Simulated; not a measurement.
Structure of liquid or glassy (it is in mid-quench) In$_{9}$Ga$_{9}$Zn$_{9}$O$_{36}$Cu (periodic cell): The frame is taken from the quench, at a set temperature of 1667 K (mean kinetic temperature of the ramp that ends there 1719 K), run with the CHGNet potential and a short-range wall. O atoms were pushed apart under 1.9 Å during the dynamics, to hinder bonds among them. The volume is set by the preparation, not predicted. It is a model cell: composition and starting density were chosen by hand, and all elements were melted together. Levels lie close to the Fermi energy in this frame, and no moments were tried. The stretch lasted under a few ps.

```
CELL_PARAMETERS angstrom
      9.30715     0.00000     0.00000
      0.00000     9.30715     0.00000
      0.00000     0.00000     9.30715
ATOMIC_POSITIONS crystal
  In 0.22373 0.89665 0.18215
  In 0.73757 0.77888 0.70341
  In 0.44654 0.64538 0.48462
  In 0.49599 0.73255 0.10712
  In 0.94616 0.49130 0.88420
  In 0.72369 0.45699 0.52916
  In 0.37757 0.02402 0.42952
  In 0.86439 0.01944 0.03795
  In 0.05534 0.71231 0.48098
  Ga 0.13595 0.20490 0.06396
  Ga 0.35433 0.33465 0.51396
  Ga 0.40621 0.87054 0.80082
  Ga 0.94803 0.68779 0.15861
  Ga 0.98748 0.01824 0.37356
  Ga 0.25385 0.49996 0.23221
  Ga 0.27160 0.15777 0.77507
  Ga 0.99700 0.00027 0.71303
  Ga 0.92134 0.34855 0.27462
  Zn 0.68397 0.56070 0.93152
  Zn 0.68008 0.15212 0.26528
  Zn 0.25102 0.55296 0.76854
  Zn 0.67947 0.82064 0.32160
  Zn 0.56377 0.38482 0.18987
  Zn 0.50614 0.21228 0.91094
  Zn 0.68554 0.08349 0.60702
  Zn 0.14121 0.79783 0.88070
  Zn 0.78276 0.26070 0.84135
  O  0.68708 0.67308 0.46834
  O  0.71060 0.37669 0.30404
  O  0.98376 0.22024 0.93827
  O  0.51300 0.45192 0.60601
  O  0.13314 0.59781 0.92975
  O  0.87713 0.46020 0.08955
  O  0.15595 0.67997 0.22096
  O  0.39052 0.52983 0.07718
  O  0.26633 0.74067 0.74597
  O  0.73899 0.28346 0.64223
  O  0.96419 0.78482 0.65901
  O  0.56899 0.74817 0.88184
  O  0.63821 0.31651 0.00225
  O  0.96035 0.10780 0.55479
  O  0.46788 0.05693 0.77682
  O  0.14419 0.89743 0.43274
  O  0.80968 0.54625 0.74501
  O  0.29249 0.24412 0.94931
  O  0.25799 0.48584 0.42244
  O  0.11027 0.35483 0.20476
  O  0.16621 0.39231 0.70077
  O  0.36654 0.87560 0.98652
  O  0.02599 0.84403 0.04480
  O  0.80042 0.02131 0.76694
  O  0.75563 0.71272 0.09414
  O  0.45386 0.83557 0.60277
  O  0.40609 0.80927 0.31280
  O  0.15608 0.09167 0.24306
  O  0.46783 0.28293 0.33449
  O  0.65916 0.99478 0.11851
  O  0.26205 0.15416 0.57692
  O  0.95920 0.50821 0.44628
  O  0.89088 0.87724 0.28959
  O  0.87376 0.13486 0.25651
  O  0.13498 0.01364 0.85423
  O  0.61618 0.01350 0.40030
  Cu 0.03148 0.34504 0.57565
```

Calculation: PBE, scalar-relativistic without spin-orbit coupling (plane waves to 420 eV, PAW). Sampling: the zone centre alone; Fermi-Dirac width 0.1 eV; no spin polarisation, though the count of electrons is odd. One k-point is coarse where levels lie close to the Fermi energy, as here: forces can move by some tenths of an eV/Å on a denser mesh.

Problem. What static pressure (without the ions' kinetic part) does the frame have on this sampling and cutoff?

Solution. 6.67 GPa

Problem. Give the forces on the atoms.

Solution. 
```json
[
 {"atom": "In1", "Fx": "-0.20", "Fy": "-2.03", "Fz": "-1.07"},
 {"atom": "In2", "Fx": "-0.91", "Fy": "-0.24", "Fz": "-0.04"},
 {"atom": "In3", "Fx": "-0.08", "Fy": "0.68", "Fz": "0.79"},
 {"atom": "In4", "Fx": "0.98", "Fy": "0.59", "Fz": "-1.21"},
 {"atom": "In5", "Fx": "5.64", "Fy": "-1.50", "Fz": "2.11"},
 {"atom": "In6", "Fx": "0.87", "Fy": "1.30", "Fz": "-1.79"},
 {"atom": "In7", "Fx": "1.14", "Fy": "-1.22", "Fz": "0.57"},
 {"atom": "In8", "Fx": "-0.55", "Fy": "-1.13", "Fz": "0.48"},
 {"atom": "In9", "Fx": "0.16", "Fy": "-2.41", "Fz": "-1.59"},
 {"atom": "Ga10", "Fx": "0.44", "Fy": "1.06", "Fz": "1.55"},
 {"atom": "Ga11", "Fx": "1.27", "Fy": "0.22", "Fz": "-0.65"},
 {"atom": "Ga12", "Fx": "2.51", "Fy": "-1.38", "Fz": "-1.68"},
 {"atom": "Ga13", "Fx": "-0.23", "Fy": "0.26", "Fz": "-0.22"},
 {"atom": "Ga14", "Fx": "1.40", "Fy": "1.42", "Fz": "1.27"},
 {"atom": "Ga15", "Fx": "-0.83", "Fy": "0.00", "Fz": "-3.11"},
 {"atom": "Ga16", "Fx": "-0.86", "Fy": "-0.63", "Fz": "-0.13"},
 {"atom": "Ga17", "Fx": "-0.63", "Fy": "-0.60", "Fz": "-0.98"},
 {"atom": "Ga18", "Fx": "-0.70", "Fy": "1.23", "Fz": "-1.22"},
 {"atom": "Zn19", "Fx": "-1.19", "Fy": "0.39", "Fz": "1.07"},
 {"atom": "Zn20", "Fx": "-2.63", "Fy": "-0.11", "Fz": "0.03"},
 {"atom": "Zn21", "Fx": "0.70", "Fy": "-1.65", "Fz": "0.28"},
 {"atom": "Zn22", "Fx": "1.22", "Fy": "1.31", "Fz": "-0.58"},
 {"atom": "Zn23", "Fx": "-2.99", "Fy": "1.46", "Fz": "-3.00"},
 {"atom": "Zn24", "Fx": "-0.81", "Fy": "-1.37", "Fz": "0.40"},
 {"atom": "Zn25", "Fx": "-0.52", "Fy": "0.31", "Fz": "-1.70"},
 {"atom": "Zn26", "Fx": "-1.49", "Fy": "0.29", "Fz": "1.60"},
 {"atom": "Zn27", "Fx": "0.07", "Fy": "-0.70", "Fz": "0.15"},
 {"atom": "O28", "Fx": "-0.69", "Fy": "0.47", "Fz": "0.83"},
 {"atom": "O29", "Fx": "4.45", "Fy": "-0.05", "Fz": "2.96"},
 {"atom": "O30", "Fx": "-1.92", "Fy": "-0.22", "Fz": "-0.35"},
 {"atom": "O31", "Fx": "-2.96", "Fy": "0.29", "Fz": "-0.41"},
 {"atom": "O32", "Fx": "-1.34", "Fy": "-1.04", "Fz": "0.88"},
 {"atom": "O33", "Fx": "0.28", "Fy": "1.22", "Fz": "0.90"},
 {"atom": "O34", "Fx": "-1.68", "Fy": "-0.82", "Fz": "0.82"},
 {"atom": "O35", "Fx": "0.99", "Fy": "-0.50", "Fz": "2.01"},
 {"atom": "O36", "Fx": "0.47", "Fy": "0.76", "Fz": "-2.33"},
 {"atom": "O37", "Fx": "0.24", "Fy": "-2.66", "Fz": "1.63"},
 {"atom": "O38", "Fx": "-0.90", "Fy": "1.96", "Fz": "2.11"},
 {"atom": "O39", "Fx": "1.39", "Fy": "-1.02", "Fz": "-1.81"},
 {"atom": "O40", "Fx": "1.06", "Fy": "1.16", "Fz": "-0.98"},
 {"atom": "O41", "Fx": "0.27", "Fy": "0.73", "Fz": "-1.09"},
 {"atom": "O42", "Fx": "-0.15", "Fy": "2.41", "Fz": "-0.26"},
 {"atom": "O43", "Fx": "1.84", "Fy": "1.21", "Fz": "-0.05"},
 {"atom": "O44", "Fx": "-3.25", "Fy": "1.47", "Fz": "-1.47"},
 {"atom": "O45", "Fx": "0.88", "Fy": "0.27", "Fz": "0.22"},
 {"atom": "O46", "Fx": "1.18", "Fy": "1.30", "Fz": "2.13"},
 {"atom": "O47", "Fx": "0.89", "Fy": "0.25", "Fz": "-0.41"},
 {"atom": "O48", "Fx": "1.40", "Fy": "-1.12", "Fz": "0.85"},
 {"atom": "O49", "Fx": "-2.18", "Fy": "0.42", "Fz": "4.08"},
 {"atom": "O50", "Fx": "-1.00", "Fy": "1.27", "Fz": "-0.16"},
 {"atom": "O51", "Fx": "-0.05", "Fy": "-1.24", "Fz": "1.86"},
 {"atom": "O52", "Fx": "-0.91", "Fy": "-0.64", "Fz": "0.14"},
 {"atom": "O53", "Fx": "1.17", "Fy": "0.90", "Fz": "-0.83"},
 {"atom": "O54", "Fx": "0.69", "Fy": "-0.27", "Fz": "-0.77"},
 {"atom": "O55", "Fx": "0.43", "Fy": "0.43", "Fz": "-1.10"},
 {"atom": "O56", "Fx": "-2.61", "Fy": "-1.69", "Fz": "1.88"},
 {"atom": "O57", "Fx": "-0.37", "Fy": "0.38", "Fz": "-0.58"},
 {"atom": "O58", "Fx": "1.07", "Fy": "1.16", "Fz": "-0.98"},
 {"atom": "O59", "Fx": "-0.72", "Fy": "-1.17", "Fz": "-0.13"},
 {"atom": "O60", "Fx": "-0.77", "Fy": "-3.73", "Fz": "0.06"},
 {"atom": "O61", "Fx": "2.67", "Fy": "2.99", "Fz": "-0.70"},
 {"atom": "O62", "Fx": "0.69", "Fy": "0.42", "Fz": "-1.68"},
 {"atom": "O63", "Fx": "-0.78", "Fy": "0.01", "Fz": "2.86"},
 {"atom": "Cu64", "Fx": "-1.57", "Fy": "-0.85", "Fz": "-1.45"}
]
```
(forces in eV/Å)
